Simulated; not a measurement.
Cell and atoms of amorphous Si$_{32}$N$_{40}$H$_{12}$:

```
CELL_PARAMETERS angstrom
      9.60118     0.00000     0.00000
      0.00000     9.60118     0.00000
      0.00000     0.00000     9.60118
ATOMIC_POSITIONS crystal
  Si 0.33655 0.57425 0.48589
  Si 0.90387 0.29008 0.97173
  Si 0.67572 0.08530 0.01421
  Si 0.61989 0.89231 0.58648
  Si 0.61692 0.30636 0.80630
  Si 0.34660 0.28212 0.37989
  Si 0.01865 0.72539 0.84543
  Si 0.89859 0.07354 0.22786
  Si 0.02473 0.56261 0.10945
  Si 0.82129 0.08291 0.75212
  Si 0.16634 0.22995 0.14815
  Si 0.71801 0.79768 0.89147
  Si 0.02454 0.29152 0.62618
  Si 0.26440 0.48341 0.77969
  Si 0.19384 0.04168 0.37338
  Si 0.21434 0.93594 0.86406
  Si 0.07219 0.47366 0.33413
  Si 0.55530 0.57196 0.01954
  Si 0.73879 0.37926 0.16636
  Si 0.67626 0.85448 0.20706
  Si 0.44667 0.30371 0.03204
  Si 0.59264 0.59492 0.69845
  Si 0.07347 0.92965 0.65152
  Si 0.04818 0.60253 0.62093
  Si 0.62331 0.17797 0.51470
  Si 0.21381 0.24545 0.85915
  Si 0.60571 0.40272 0.45442
  Si 0.43693 0.87764 0.40302
  Si 0.40018 0.00861 0.12213
  Si 0.84926 0.50408 0.46135
  Si 0.99991 0.80129 0.11871
  Si 0.37755 0.11036 0.64064
  N  0.14256 0.61013 0.78086
  N  0.73804 0.42845 0.33318
  N  0.59991 0.49487 0.84921
  N  0.39322 0.58947 0.66852
  N  0.58272 0.99737 0.13839
  N  0.42776 0.42971 0.43710
  N  0.85259 0.68080 0.88843
  N  0.26912 0.16218 0.49382
  N  0.07854 0.10045 0.23927
  N  0.98362 0.77279 0.66596
  N  0.56318 0.20317 0.94356
  N  0.56664 0.41664 0.11632
  N  0.80106 0.25598 0.81804
  N  0.93640 0.45550 0.61878
  N  0.33136 0.37916 0.91271
  N  0.28306 0.09550 0.79788
  N  0.64414 0.73063 0.05715
  N  0.82111 0.12761 0.38186
  N  0.61729 0.85363 0.38794
  N  0.85483 0.90247 0.18985
  N  0.34395 0.90653 0.98686
  N  0.06376 0.86600 0.95026
  N  0.15874 0.55872 0.48056
  N  0.33734 0.17989 0.10506
  N  0.44478 0.94989 0.57205
  N  0.67165 0.53123 0.55750
  N  0.75766 0.97723 0.89271
  N  0.33793 0.97020 0.28692
  N  0.17354 0.34030 0.71384
  N  0.80797 0.18958 0.10490
  N  0.62922 0.77107 0.72672
  N  0.20785 0.35198 0.27400
  N  0.99001 0.09800 0.69063
  N  0.87326 0.44386 0.06426
  N  0.07923 0.24217 0.98424
  N  0.51699 0.23039 0.66805
  N  0.71253 0.04075 0.61443
  N  0.11116 0.92552 0.47587
  N  0.38427 0.62613 0.04894
  N  0.36400 0.71619 0.38354
  H  0.03340 0.25927 0.47620
  H  0.86426 0.22362 0.40172
  H  0.35073 0.80043 0.00976
  H  0.38512 0.66728 0.14791
  H  0.85505 0.06469 0.46148
  H  0.12065 0.82953 0.21352
  H  0.36181 0.68770 0.70080
  H  0.83510 0.59536 0.94960
  H  0.30246 0.55768 0.04811
  H  0.88546 0.65622 0.44106
  H  0.07357 0.83749 0.43009
  H  0.26806 0.73321 0.33975
```

Methods: PBE, scalar-relativistic without spin-orbit coupling; r2SCAN, scalar-relativistic without spin-orbit coupling; HSE06, scalar-relativistic without spin-orbit coupling. Neutral PBE cell, which sets geometry, pressure and energy: sampling: a 2×2×2 Γ-centred mesh; Fermi-Dirac width 0.02 eV; no spin polarisation. The usual formal charges leave 20 electrons over, so the level spacing at the Fermi energy parts defect or band states and needn't be the band gap. Exact exchange is cut at the faces of this 10 Å cell, which leaves hybrid gaps a finite-size error.

It comes from a melt-quench run on a machine-learned potential (CHGNet), relaxed afterwards by DFT. N atoms were pushed apart during the dynamics, to hinder bonds among them. The hot cell started wider than the set density and was brought back towards it in steps. It is the lowest in DFT energy of 2 quenches. It is a model cell: composition and starting density were chosen by hand, and all elements were melted together. No dispersion term was used. The simulated quench is rapid and tends to freeze in more defects than a deposited or slowly cooled glass has. One small periodic cell is one sample of the glass; other quenches scatter about these values. The volume was free in the relaxation, at fixed shape.

Task: Give the pressure, the energy against reference phases and the spacing of the highest filled and lowest empty levels.

Result: 
```json
{
  "Pressure on a 2×2×2 Γ-centred mesh": "0.00 GPa",
  "Largest force and stress component on that mesh (the relaxation ran on the zone centre alone)": "0.16 eV/Å and 2.6 GPa",
  "Energy relative to beta Si3N4 + H2 gas + silicon (lowest mix at this level among the phases computed, not always the ambient ones)": "0.365 eV/atom",
  "Level spacing at the Fermi energy on a 2×2×2 Γ-centred mesh (PBE)": "0.54 eV",
  "Level spacing at the Fermi energy at the zone centre (PBE)": "0.55 eV",
  "Level spacing at the Fermi energy at the zone centre (r2SCAN)": "0.74 eV",
  "Level spacing at the Fermi energy at the zone centre (HSE06)": "1.19 eV",
  "Distance between the nearest levels spread over more than a fifth of the atoms or a third of the atoms of their main element (six at least) (PBE, zone centre)": "1.89 eV"
}
```

Task: At PBE and the zone centre, how localised are the states just below and above the Fermi level (participation number: the atoms over which a state spreads)?

Result: The highest filled state is spread over 8.0 atoms' worth, largest on Si9, with weights by element (charge in smoothed Voronoi cells) Si 0.62, N 0.27, H 0.11. The lowest empty state is spread over 8.0 atoms' worth, largest on Si6, with weights by element (charge in smoothed Voronoi cells) Si 0.63, N 0.35, H 0.02.

At PBE the levels at both edges of the gap are localised (band-tail or defect states), and the nearest spread-out levels lie 1.9 eV apart at the zone centre.

Cut-offs for bonds: Si-Si 2.60 Å, Si-N 2.14 Å, Si-H 1.70 Å, N-N 1.70 Å, N-H 1.26 Å, H-H 0.90 Å. Two cations that share two anions don't count as bonded, nor two that share one unless they lie closer than Si-Si 2.38 Å.

Added carriers, by PBE, scalar-relativistic without spin-orbit coupling run with an electronic-structure code on the zone centre alone. Charged cells keep the cell fixed and stand in a uniform background, with no image correction, at a width of 0.01 eV; where the count is odd the moment is locked at 1 μB, unless the neutral cell bore moments. Each starts from the undistorted neutral geometry alone. PBE's self-interaction favours spread-out carriers, so it can miss traps that a hybrid finds.

Task: What happens at PBE when the cell takes an extra electron and the atoms relax?

Result: Relaxation lowers the charged cell by 0.29 eV. The largest moves are N56 0.18 Å, Si6 0.16 Å, N57 0.09 Å, N40 0.07 Å. The level that holds the added charge spreads over 8.4 atoms' worth, most on Si6 (weight 0.23): a partly localised carrier. No bond crosses its cut-off with a change of over 0.15 Å. Made neutral again at that geometry, the cell lies +0.29 eV from the neutral start (a closed shell was imposed there, with levels 0.11 eV apart, so this is an upper bound).

Task: What happens at PBE when the cell takes a hole and the atoms relax?

Result: Relaxation lowers the charged cell by 0.46 eV. The largest moves are Si30 0.29 Å, Si17 0.17 Å, Si9 0.14 Å, N64 0.13 Å. Bonds broken: Si17-Si30. Made neutral again at that geometry, the cell lies +0.35 eV from the neutral start (a closed shell was imposed there, with levels 0.13 eV apart, so this is an upper bound).

A PBE run started with 1 μB on atoms that lack a bond or may hold spare charge lost its moments; other starts weren't tried.
